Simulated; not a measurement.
Consider BeSe in the zinc blende structure (space group F-43m, No. 216).

```xyz
2
Lattice="0.0000 2.5809 2.5809 2.5809 0.0000 2.5809 2.5809 2.5809 0.0000" Properties=species:S:1:pos:R:3 pbc="T T T"
Se     3.8714     3.8714     3.8714
Be     0.0000     0.0000     0.0000
```

Levels (PAW): r2SCAN (500 eV, without spin-orbit coupling); HSE06 (420 eV, scalar-relativistic without spin-orbit coupling).

Its gap is 3.12 eV with r2SCAN and 3.49 eV with HSE06.

One thing is altered: Te replaces 50.0 % of the Se, ordered in a cell of 8 atoms (starting symmetry P-4m2) and fully relaxed.

With r2SCAN the gap becomes 2.43 eV.

Q: If the HSE06 correction stayed the same, what would the HSE06 gap be, and what does the HSE06 run give?

A: A rigid correction of +0.37 eV gives 2.80 eV. The HSE06 run gives 2.76 eV, so the correction itself changes by -0.04 eV.

Single points use the geometry relaxed with r2SCAN. HSE06 was sampled on its mesh, a few special points and the semilocal edge points, so its gap is an upper bound. Each cell is one ordered arrangement of few atoms, which overstates ordering effects compared with a random alloy. Spin-orbit coupling, missing from the scalar runs, can matter with Te. Stability against distortions was not tested.
